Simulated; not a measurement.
N on the 1x1 (101) (indexed on the two-atom tetragonal cell) surface of TiAl (cut with top plane Al + Ti), one in a 2x1 cell, started at the site 'hollow Al-Ti-Ti over Al at depth 4.7 Å'

The numbers are results of PBE (plane waves to 420 eV, PAW), not measurements.

Slab: 17 atoms, 7.1 Å thick at the start under the adsorbate (thin: gaps and levels are the slab's own); k 5x6x1, smearing 0.1 eV, dipole-corrected; 8 atoms held, the rest relaxed; held to the start's symmetry, so lower structures may exist; no spin, no spin-orbit, no U, no dispersion correction. At the end it is bonded to Al + 2 Ti. In PBE it is, or lies within 0.03 eV of, the lowest of the starts that converged.

```
Property                                                                                                                   Value
--------------------------------------------------------------------------------------  ----------------------------------------
adsorption energy against ½ N2(g)                                                                                 -45.1 kcal/mol
work function of the top face                                                                                            4.98 eV
change of the work function                                                                                              0.68 eV
change of the step from the bottom to the top vacuum level, against the clean slab                                       0.69 eV
energy released by relaxation                                                                                            2.79 eV
height of the binding atom over the mean of the host atoms within 0.3 Å of the top one                                   1.013 Å
nearest host atoms of the binding atom                                                  Ti at 1.85 Å, Ti at 1.85 Å, Al at 1.96 Å
largest move of a host atom                                                                                               0.15 Å
cost                                                                                                 very roughly 4 core-minutes
```

A negative adsorption energy means that the adsorbate is more stable on the surface than in its reference.
